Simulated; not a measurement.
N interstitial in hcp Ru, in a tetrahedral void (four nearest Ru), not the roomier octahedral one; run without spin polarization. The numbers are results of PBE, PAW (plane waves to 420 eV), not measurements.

Input file:

Input:
```yaml
crystal:
  lattice:
    - [8.16420279, 0.0, 0.0]
    - [0.0, 9.42720936, 0.0]
    - [0.0, 0.0, 8.58608768]
  atoms:
    - { symbol: Ru, position: [-0.003637109, 0.1683261217, 0.1225769889] }
    - { symbol: Ru, position: [-0.0019440154, 0.3339576428, 0.3752742821] }
    - { symbol: Ru, position: [0.1511812306, 0.0750766465, 0.3608801945] }
    - { symbol: Ru, position: [0.1622571113, 0.4191718726, 0.1226970747] }
    - { symbol: Ru, position: [-0.0016709956, 0.1657922993, 0.6273613999] }
    - { symbol: Ru, position: [-0.0015600796, 0.3341059078, 0.8733244388] }
    - { symbol: Ru, position: [0.1605169219, 0.0797730547, 0.8817429507] }
    - { symbol: Ru, position: [0.1665555067, 0.4184659549, 0.6270581741] }
    - { symbol: Ru, position: [-0.0012305533, 0.6670221045, 0.12423919] }
    - { symbol: Ru, position: [-0.0000150908, 0.8319268324, 0.3747016387] }
    - { symbol: Ru, position: [0.164807213, 0.5845824131, 0.3747951881] }
    - { symbol: Ru, position: [0.165845085, 0.9119865604, 0.1226266328] }
    - { symbol: Ru, position: [-0.0000106764, 0.6666690511, 0.6243840902] }
    - { symbol: Ru, position: [-0.0009197895, 0.8327408375, 0.8738313817] }
    - { symbol: Ru, position: [0.1659721385, 0.5842348674, 0.8742292436] }
    - { symbol: Ru, position: [0.165307533, 0.9156149312, 0.627006825] }
    - { symbol: Ru, position: [0.3333333333, 0.1671367781, 0.1200416482] }
    - { symbol: Ru, position: [0.3333333333, 0.3501446331, 0.3605073285] }
    - { symbol: Ru, position: [0.5154854361, 0.0750766465, 0.3608801945] }
    - { symbol: Ru, position: [0.5044095553, 0.4191718726, 0.1226970747] }
    - { symbol: Ru, position: [0.3333333333, 0.1666837299, 0.6623535881] }
    - { symbol: Ru, position: [0.3333333333, 0.3402788529, 0.8816592733] }
    - { symbol: Ru, position: [0.5061497447, 0.0797730547, 0.8817429507] }
    - { symbol: Ru, position: [0.5001111599, 0.4184659549, 0.6270581741] }
    - { symbol: Ru, position: [0.3333333333, 0.6665355481, 0.1228301045] }
    - { symbol: Ru, position: [0.3333333333, 0.8317182034, 0.3746355942] }
    - { symbol: Ru, position: [0.5018594536, 0.5845824131, 0.3747951881] }
    - { symbol: Ru, position: [0.5008215817, 0.9119865604, 0.1226266328] }
    - { symbol: Ru, position: [0.3333333333, 0.6662728336, 0.6239546978] }
    - { symbol: Ru, position: [0.3333333333, 0.8316987353, 0.8733452761] }
    - { symbol: Ru, position: [0.5006945282, 0.5842348674, 0.8742292436] }
    - { symbol: Ru, position: [0.5013591337, 0.9156149312, 0.627006825] }
    - { symbol: Ru, position: [0.6703037757, 0.1683261217, 0.1225769889] }
    - { symbol: Ru, position: [0.668610682, 0.3339576428, 0.3752742821] }
    - { symbol: Ru, position: [0.8333333333, 0.0856185893, 0.3760939412] }
    - { symbol: Ru, position: [0.8333333333, 0.4163272786, 0.1233884831] }
    - { symbol: Ru, position: [0.6683376623, 0.1657922993, 0.6273613999] }
    - { symbol: Ru, position: [0.6682267462, 0.3341059078, 0.8733244388] }
    - { symbol: Ru, position: [0.8333333333, 0.0832736031, 0.874276256] }
    - { symbol: Ru, position: [0.8333333333, 0.4165807496, 0.6243309749] }
    - { symbol: Ru, position: [0.66789722, 0.6670221045, 0.12423919] }
    - { symbol: Ru, position: [0.6666817575, 0.8319268324, 0.3747016387] }
    - { symbol: Ru, position: [0.8333333333, 0.5818259735, 0.3744075646] }
    - { symbol: Ru, position: [0.8333333333, 0.916664797, 0.1227687728] }
    - { symbol: Ru, position: [0.6666773431, 0.6666690511, 0.6243840902] }
    - { symbol: Ru, position: [0.6675864561, 0.8327408375, 0.8738313817] }
    - { symbol: Ru, position: [0.8333333333, 0.5823830692, 0.8739806294] }
    - { symbol: Ru, position: [0.8333333333, 0.9169437839, 0.6235694925] }
    - { symbol: N, position: [0.3333333333, 0.1676856451, 0.4475969872] }
  host:
    repeats: [3, 2, 2]
    atoms:
      - { symbol: Ru, position: [0.0, 0.3332256, 0.25] }
      - { symbol: Ru, position: [0.0, 0.6667744, 0.75] }
      - { symbol: Ru, position: [0.5, 0.1667744, 0.75] }
      - { symbol: Ru, position: [0.5, 0.8332256, 0.25] }
basis:
  ecutwfc: 420
  ecutrho_ratio: 4
  xc_grid: 2
kpoints:
  mp_grid: { grid: [4, 4, 4], shift: [0.5, 0.5, 0.5] }
hamiltonian:
  xc: pbe
  dispersion: none
  pseudopotentials: { kind: paw }
scf:
  n_extra_bands: 87
  occupations: { method: fermi_dirac, width: 0.05 }
checkpoint:
  read: qp0m0.run
  write: qp0m0.mesh.run
  write_every: 1000
  write_wavefunctions: false
output:
  forces: true
  eigenvalues: true
  eigenstates:
    kpoints:
      - [0.0, 0.0, 0.0]
    e_range: [-1.0, 1.0]
    localisation: true
```

Output (later SCF tables left out, long numbers rounded):

```
WARN dft: RAYON_NUM_THREADS=8 ignored (pool sized by the plan → 8); use --threads N
Pseudopotentials: kind: paw
Pseudopotential: Ru, paw, valence charge 16
Pseudopotential: N, paw, valence charge 5
Functional definition: PBE
Crystal: 49 atoms, lattice volume = 660.834 Å³
Basis set: ecut = 420 eV, 12969 PW (Γ), exchange–correlation on 120×128×120 points (8 copies of the dense FFT grid, shifted against one another)
Bands: 474, of which v1, the nominal top of the filled ones, is band 387 counted from 1 (386 counted from 0)
Symmetry: 2 space group operations
Space group: Pm (ITA 6), of the structure as read, at distance tolerance 8.7e-5 Å
k-points: 16 of 64 (time reversal used)
Initial density: read from a saved state, or passed on in memory by an earlier SCF of this step, an earlier step, the calling program or the single point that …
Stability of the state it starts from, as read at its close in the unpolarized treatment …
Initial wavefunctions: pseudopotential atomic-orbital guess
Eigensolver: davidson
Functional: x = pbe(κ = 0.804, μ = 0.219515), c = pbe(β = 0.066725)
iter 1 solved again at ethr=5.16e-8 eV; its pass at ethr=3.10e-3 eV (dr2=3.99e-4 eV) is discarded
SCF iter   1: F=—  HF=-282558.915058 eV  |F-HF|=—  |Δ(HF+E_count)|=         —  Δρ=1.09e-6  dr2=1.39e-8  ethr=5.16e-8  ⟨swp⟩=3.4  Hψ=44861  notcnv=0
all-band conjugate gradients solve this SCF's bands
preconditioner: auto → Kerker (q_TF=auto, 2.801 Å⁻¹)
SCF iter   2: F=—  HF=-282558.915215 eV  |F-HF|=—  |Δ(HF+E_count)|=   1.57e-4  Δρ=5.58e-7  dr2=2.33e-9  ethr=1.79e-12  ⟨swp⟩=2.6  Hψ=27199  notcnv=0
iter 3 did not close the SCF: its close was put off for the readings that it lacked (scf_convergence_deferred on its scf_iter line)
SCF iter   3: F=-282558.915215 eV  HF=-282558.915215 eV  |F-HF|=1.05e-9  |Δ(HF+E_count)|=  2.91e-10  Δρ=3.59e-7  dr2=1.09e-9  ethr=1.00e-12  ⟨swp⟩=2.0  Hψ=7603  notcnv=0
iter 4 did not close the SCF: its close was put off for the readings that it lacked (scf_convergence_deferred on its scf_iter line)
SCF iter   4: F=-282558.915215 eV  HF=-282558.915215 eV  |F-HF|=3.49e-10  |Δ(HF+E_count)|=  1.16e-10  Δρ=1.63e-7  dr2=2.99e-10  ethr=1.00e-12  ⟨swp⟩=2.0  Hψ=7603  notcnv=0
iter 5 did not close the SCF: its close was put off for the readings that it lacked (scf_convergence_deferred on its scf_iter line)
SCF iter   5: F=-282558.915215 eV  HF=-282558.915215 eV  |F-HF|=1.75e-10  |Δ(HF+E_count)|=  5.82e-11  Δρ=1.31e-7  dr2=1.96e-10  ethr=1.00e-12  ⟨swp⟩=1.0  Hψ=7584  notcnv=0
iter 6 did not close the SCF: its close was put off for the readings that it lacked (scf_convergence_deferred on its scf_iter line)
SCF iter   6: F=-282558.915215 eV  HF=-282558.915215 eV  |F-HF|=1.16e-10  |Δ(HF+E_count)|=    0.00e0  Δρ=1.05e-7  dr2=1.29e-10  ethr=1.00e-12  ⟨swp⟩=1.0  Hψ=7584  notcnv=0
SCF iter   7: F=-282558.915215 eV  HF=-282558.915215 eV  |F-HF|=2.33e-10  |Δ(HF+E_count)|=  5.82e-11  Δρ=8.84e-8  dr2=9.01e-11  ethr=1.00e-12  ⟨swp⟩=1.0  Hψ=15232  notcnv=0
SCF 1 converged in 7 iterations: F = -282558.915215 eV  dr2 = 9.01e-11
NSCF: frozen V_eff on 1 k-points
SCF converged after 7 iterations
Stability not checked: this state was not tested for a lower state beside it, because too few of the mixer's solves of this state at the end of the SCF gave a …
Free energy (F): -282558.915215 eV
Harris-Foulkes:  -282558.915215 eV  (|F-HF|=2.33e-10)
Internal energy: -282558.555465 eV  (E = F + TS)
E sigma→0 (E₀):  -282558.735340 eV
Entropy (-TS):   -0.359749 eV (-7.342 meV/atom)
Fermi energy:    23.318227 eV
--- Per-component energies (eV) ---
  E_band       = -2658.607072
  E_kinetic    = 24825.723798
  E_local      = -61059.370098  (includes V_loc(G=0)·N_el)
  E_nonlocal   = 16511.310828
  E_hartree    = 19644.503465
  E_xc         = -9213.053872
  E_vxc        = -11568.530256  (∫ρ·V_xc dr)
  E_paw        = -166241.409333  (= ΣΔE_a)
  E_vpaw       = -10656.739091  (= ΣTr[D̂ρ^β])
  E_aug_tail   = -0.008911  (compensation charges beyond the density's cutoff)
  E_ewald      = -107026.251343
  E_smearing   = -0.359749  (= −TS)
  E_closure    = -0.000000  (closes the sum)
  Σ components = -282558.915215   (vs F -282558.915215, Δ=0.00e0)
  [band-id]    e_kinetic+e_local+e_nonlocal+2·e_hartree+e_vxc+e_vpaw+e_augmentation_tail = -2658.606799   (vs E_band -2658.607072, Δ=2.73e-4)
--- Forces (eV/Å), atoms counted from 1 ---
  atom   1  Ru    -0.00101158    -0.00319253     0.00150643
  atom   2  Ru     0.00031249     0.00070748     0.00214225
  atom   3  Ru    -0.00554153    -0.00870783     0.00464149
  atom   4  Ru     0.00103410     0.00141855     0.00065927
  atom   5  Ru     0.00342367     0.00020565    -0.00195281
  atom   6  Ru     0.00079914     0.00080888     0.00049681
  atom   7  Ru    -0.00040380     0.00139583    -0.00455382
  atom   8  Ru     0.00029926    -0.00056477    -0.00094717
  atom   9  Ru     0.00063104     0.00028502     0.00511892
  atom  10  Ru     0.00345218     0.00365199    -0.00035965
  atom  11  Ru     0.00034610    -0.00007653     0.00285444
  atom  12  Ru     0.00154665     0.00131516     0.00081344
  atom  13  Ru     0.00036893     0.00046823     0.00172063
  atom  14  Ru     0.00133488    -0.00632253    -0.00230645
  atom  15  Ru     0.00145470     0.00616671     0.00075394
  atom  16  Ru     0.00270166    -0.00144159    -0.00168264
  atom  17  Ru     0.00000000     0.00221624    -0.01986292
  atom  18  Ru     0.00000000     0.00998375     0.00735518
  atom  19  Ru     0.00554153    -0.00870783     0.00464149
  atom  20  Ru    -0.00103410     0.00141855     0.00065927
  atom  21  Ru     0.00000000    -0.00572909    -0.00805083
  atom  22  Ru     0.00000000     0.00556625    -0.00185371
  atom  23  Ru     0.00040380     0.00139583    -0.00455382
  atom  24  Ru    -0.00029926    -0.00056477    -0.00094717
  atom  25  Ru     0.00000000     0.00852265    -0.00572428
  atom  26  Ru     0.00000000    -0.00382374     0.00200467
  atom  27  Ru    -0.00034610    -0.00007653     0.00285444
  atom  28  Ru    -0.00154665     0.00131516     0.00081344
  atom  29  Ru     0.00000000     0.00050620     0.00357219
  atom  30  Ru     0.00000000     0.00530982     0.00080073
  atom  31  Ru    -0.00145470     0.00616671     0.00075394
  atom  32  Ru    -0.00270166    -0.00144159    -0.00168264
  atom  33  Ru     0.00101158    -0.00319253     0.00150643
  atom  34  Ru    -0.00031249     0.00070748     0.00214225
  atom  35  Ru     0.00000000     0.00815916    -0.00066691
  atom  36  Ru     0.00000000    -0.00653724    -0.00251351
  atom  37  Ru    -0.00342367     0.00020565    -0.00195281
  atom  38  Ru    -0.00079914     0.00080888     0.00049681
  atom  39  Ru     0.00000000    -0.00712113    -0.00401031
  atom  40  Ru     0.00000000    -0.00195195     0.00193231
  atom  41  Ru    -0.00063104     0.00028502     0.00511892
  atom  42  Ru    -0.00345218     0.00365199    -0.00035965
  atom  43  Ru     0.00000000     0.00127032     0.00058365
  atom  44  Ru     0.00000000    -0.00466461    -0.00500085
  atom  45  Ru    -0.00036893     0.00046823     0.00172063
  atom  46  Ru    -0.00133488    -0.00632253    -0.00230645
  atom  47  Ru     0.00000000     0.00215929    -0.00039357
  atom  48  Ru     0.00000000    -0.00222973     0.00976438
  atom  49  N      0.00000000    -0.00387163     0.00425361
  max |Σ_I F_I| component: 3.36e-8 eV/Å
--- Band table (eV; the first three rows and the last of 16) ---
  k-point 0: bands = [bands 376 to 397 of 474] ["22.6764", "22.7917", "22.8431", "22.9153", "22.9842", "23.0661", "23.2160", "23.2227", "23.2792", "23.3508", "23.3940", "23.4410", "23.4939", "23.5148", "23.5535", "23.6050", "23.6377", "23.6760", "23.7616", "23.8647", "23.9323", "23.9588"]
  k-point 1: bands = [bands 376 to 397 of 474] ["22.9858", "23.0049", "23.0151", "23.0552", "23.0922", "23.1086", "23.1248", "23.1587", "23.2303", "23.2668", "23.2896", "23.3259", "23.3312", "23.3749", "23.4125", "23.4381", "23.5120", "23.5346", "23.5722", "23.6364", "23.6962", "23.7547"]
  k-point 2: bands = [bands 376 to 397 of 474] ["22.9663", "23.0074", "23.0334", "23.0714", "23.0996", "23.1189", "23.1319", "23.1802", "23.2314", "23.2565", "23.2813", "23.3103", "23.3519", "23.3644", "23.4157", "23.4271", "23.4995", "23.5270", "23.5678", "23.6031", "23.6986", "23.7723"]
  k-point 15: bands = [bands 376 to 397 of 474] ["22.4823", "22.5340", "22.6116", "22.6614", "22.7104", "22.8207", "22.9181", "22.9436", "23.0519", "23.1826", "23.2541", "23.2946", "23.3508", "23.3831", "23.4432", "23.5362", "23.6051", "23.7060", "23.7352", "23.8140", "23.9109", "23.9405"]
```
